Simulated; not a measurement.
# Short convergence ladders for KNbO₃ (P4mm, 5 atoms in the cell)

```
CELL_PARAMETERS angstrom
      4.03303     0.00000     0.00000
      0.00000     4.03303     0.00000
      0.00000     0.00000     4.13084
ATOMIC_POSITIONS crystal
  K  0.50000 0.50000 0.51205
  Nb 0.00000 0.00000 0.01492
  O  0.50000 0.00000 0.97414
  O  0.00000 0.50000 0.97414
  O  0.00000 0.00000 0.47165
```

Base method: PBE (plane waves, PAW).

Base settings: basis.ecutwfc = 420 eV; kpoints.mp_grid.grid = 6 6 6; hamiltonian.xc = pbe; hamiltonian.pseudopotentials = {kind: paw} (the program's default PAW files); scf.occupations.method = fermi_dirac; scf.occupations.width = 0.01 eV.

The count of work is k-points × plane waves × bands × iterations; it is no time. 

**The cutoff for other potential files**

Level: DFT, PBE, plane waves, harder PAW files (source: dft).

In this ladder: hamiltonian.pseudopotentials = {kind: paw, source: dft}.

The second cell is the first with its lattice scaled by 0.98.

The mesh stays at the base's, so the ladder's end is converged at best in this setting alone.

The first pressure column holds the program's estimate of the finite-basis (Pulay) stress, which hides part of the cutoff error; the other is without it.

Only quantities that move along the ladder and can be compared are tabulated.

```tsv
basis.ecutwfc	free energy less the last step's (meV/atom)	energy of the compressed cell less the first (meV/atom)	pressure (GPa)	pressure without the Pulay estimate (GPa)	largest difference of a force vector from the last step's (eV/Å)	count of work / last
420 eV	1173.64	12.09	-2.79	-55.89	0.204	0.096
510 eV	323.52	13.01	-2.45	-22.25	0.011	0.14
650 eV	33.59	11.92	-2.75	-5.84	0.004	0.21
790 eV	1.92	12.23	-2.72	-2.99	0.000	0.28
930 eV	0.35	12.23	-2.72	-2.73	0.000	0.35
1115 eV	0.21	12.22	-2.72	-2.73	0.000	0.46
1395 eV	0.12	12.22	-2.72	-2.73	0.000	0.65
1860 eV	0.00	12.22	-2.72	-2.72	0.000	1.0
```

Coarsest basis.ecutwfc that holds the pressure without the Pulay estimate within 0.1 GPa of the last step, with all finer ones: 930 eV, at 0.35 of the last step's count of work; the step before is off by 0.26 GPa.

Coarsest basis.ecutwfc that holds the pressure within 0.05 GPa of the last step, with all finer ones: 650 eV, at 0.21 of the last step's count of work; the step before is off by 0.28 GPa.

Coarsest basis.ecutwfc that holds the free energy within 5 meV/atom of the last step, with all finer ones: 790 eV, at 0.28 of the last step's count of work; the step before is off by 34 meV/atom.

The energy difference between the two cells stays within 1 meV/atom of the last step's from 420 eV on, the total only from 930 eV on: much of the error is common to both cells and cancels.

At the lowest cutoff the pressure without the Pulay estimate lies 53.2 GPa under the last step's, the usual sign of Pulay stress in an incomplete plane-wave basis.

**The density cutoff**

The second cell is the first with its lattice scaled by 0.98.

The mesh stays at the base's, so the ladder's end is converged at best in this setting alone.

Only quantities that move along the ladder and can be compared are tabulated.

| basis.ecutrho_ratio | free energy less the last step's (meV/atom) | energy of the compressed cell less the first (meV/atom) | pressure (GPa) |
|---|---|---|---|
| 2 | -3.00 | 12.76 | -2.24 |
| 3 | 0.09 | 12.23 | -2.75 |
| 4 | 0.01 | 12.21 | -2.74 |
| 5 | 0.01 | 12.21 | -2.73 |
| 6 | 0.00 | 12.21 | -2.73 |
| 8 | 0.00 | 12.21 | -2.73 |
| 10 | 0.00 | 12.21 | -2.73 |
| 12 | 0.00 | 12.21 | -2.73 |
| 16 | 0.00 | 12.21 | -2.73 |

Coarsest basis.ecutrho_ratio that holds the energy of the compressed cell less the first within 0.5 meV/atom of the last step, with all finer ones: 3; the step before is off by 0.55 meV/atom.

Coarsest basis.ecutrho_ratio that holds the free energy within 2 meV/atom of the last step, with all finer ones: 3; the step before is off by 3.0 meV/atom.

Coarsest basis.ecutrho_ratio that holds the pressure within 0.2 GPa of the last step, with all finer ones: 3; the step before is off by 0.49 GPa.

The energy difference between the two cells stays within 1 meV/atom of the last step's from 2 on, the total only from 3 on: much of the error is common to both cells and cancels.

On the base run: the starting cell comes from a database of computed structures (which also holds hypothetical and non-ambient phases and stackings), without a prior relaxation at this level. Its lattice was rescaled by up to half a per cent. One atom was moved a little off its site on purpose.

Keys are those of the program.
